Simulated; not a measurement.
Effect of 1 layer on SnTe

Consider SnTe in the rock salt structure (space group Fm-3m, No. 225; a = 6.4092 Å). Axes: x, y, z lie along the cube axes.

Modification: a free-standing slab of 1 layer (2 atoms, 2 a layer) is cut normal to the z axis, with 15 Å of vacuum and the in-plane cell held at bulk; forces were under the threshold from the start, so the atoms kept their bulk positions.

Level of theory: PBE, PAW, cutoff 420 eV, without spin-orbit coupling. k-mesh 10×10×1 (Γ-centred); smearing 0.05 eV (Fermi–Dirac), for the changed cell.

The layer's space group (with vacuum) is P4/mmm (No. 123) and the shortest interatomic distance stays 3.205 Å. The band gap goes from 0.05 eV to zero.

Final structure:

```
CELL_PARAMETERS angstrom
      4.53197     0.00000     0.00000
      0.00000     4.53197     0.00000
      0.00000     0.00000    15.00000
ATOMIC_POSITIONS crystal
  Te 0.25000 0.75000 0.50000
  Sn 0.75000 0.25000 0.50000
```

With Te present, leaving out spin-orbit coupling can change the band edges. No phonon test of stability was made. The final runs are not spin-polarised. Gaps under 0.05 eV, about the width of the smearing, are given as zero. A zero or small gap of SnTe can be the functional's error rather than a property of the material.
